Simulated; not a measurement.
## WTe2 (P6₃/mmc, No. 194, 6 atoms in the cell; start mp-1019322; a measured phase of this formula has another space group)

The numbers are results of r²SCAN (PAW), not measurements.

Run with plane-wave cutoff 560 eV, 12×12×4 k mesh (along the axes of the cell as run), Fermi–Dirac smearing 0.01 eV, no spin polarisation, scalar-relativistic PAW data made under PBE.

Cell (relaxed at this level):

```yaml
crystal:
  lattice:
    - [3.56140, 0.00000, 0.00000]
    - [-1.78070, 3.08426, 0.00000]
    - [0.00000, 0.00000, 14.77725]
  atoms:
    - { symbol: Te, position: [0.33333, 0.66667, 0.87138] }
    - { symbol: Te, position: [0.66667, 0.33333, 0.12862] }
    - { symbol: Te, position: [0.66667, 0.33333, 0.37138] }
    - { symbol: Te, position: [0.33333, 0.66667, 0.62862] }
    - { symbol: W, position: [0.33333, 0.66667, 0.25000] }
    - { symbol: W, position: [0.66667, 0.33333, 0.75000] }
```

```json
{
  "band_gap": "1.04 eV (on the SCF k mesh)",
  "Γ–Γ gap": "3.15 eV"
}
```

Note: the relaxation could not lower the start's symmetry, so the cell can be a saddle point above a distorted one; the cell has widely spaced layers and the level no dispersion term, so their spacing and the moduli can rest on weak binding.

Spin–orbit coupling is not included; with these elements it can move the gap by several tenths of an eV or more.

The computed numbers hold no vibrational or temperature effects.

A start named mp-… is a Materials Project structure, which need not be a measured phase.
